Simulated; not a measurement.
# A computed series for LaAs: response to strain

The parent structure is LaAs in the rock salt structure (space group Fm-3m, No. 225; a = 6.1094 Å; relaxed with 0.1 eV smearing). Axes: x, y, z lie along the cube axes.

Strains are applied to the cell and any free atomic positions relax; under biaxial strain the out-of-plane vector relaxes too; under stress the whole cell relaxes.

Computed with plane-wave PAW DFT at the PBEsol level (unnamed code 420 eV), spin-orbit coupling left out.

Notes on the quantities. pressure: mean of the normal stresses, compression positive; energy relative to the base: free energy F.

```json
[
 {"variant": "base", "volume per atom": "28.50 Å³", "pressure": "0.0 GPa", "energy relative to the base": "0 meV/atom", "space group": "Fm-3m (No. 225)"},
 {"variant": "biaxial strain −4.23 %, plane normal [001], relaxed out of plane", "volume per atom": "26.44 Å³", "pressure": "6.8 GPa", "energy relative to the base": "+69 meV/atom", "space group": "I4/mmm (No. 139)"},
 {"variant": "isotropic strain −2.34 %", "volume per atom": "26.55 Å³", "pressure": "5.8 GPa", "energy relative to the base": "+33 meV/atom", "space group": "Fm-3m (No. 225)"},
 {"variant": "isotropic strain +3.21 %", "volume per atom": "31.34 Å³", "pressure": "-5.5 GPa", "energy relative to the base": "+53 meV/atom", "space group": "Fm-3m (No. 225)"},
 {"variant": "uniaxial stress, 2 GPa tension along z", "volume per atom": "___", "pressure": "–", "energy relative to the base": "___", "space group": "I4/mmm (No. 139)"},
 {"variant": "tensor shear ε_xy = +0.72 %", "volume per atom": "28.50 Å³", "pressure": "0.0 GPa", "energy relative to the base": "+0.5 meV/atom", "space group": "Immm (No. 71)"}
]
```

### Question
What belongs in the blanks?

### Answer

- uniaxial stress, 2 GPa tension along z, volume per atom: 28.79 Å³
- uniaxial stress, 2 GPa tension along z, energy relative to the base: +2.4 meV/atom

Beyond what the load breaks, stability against distortions was not tested. The final runs are not spin-polarised.
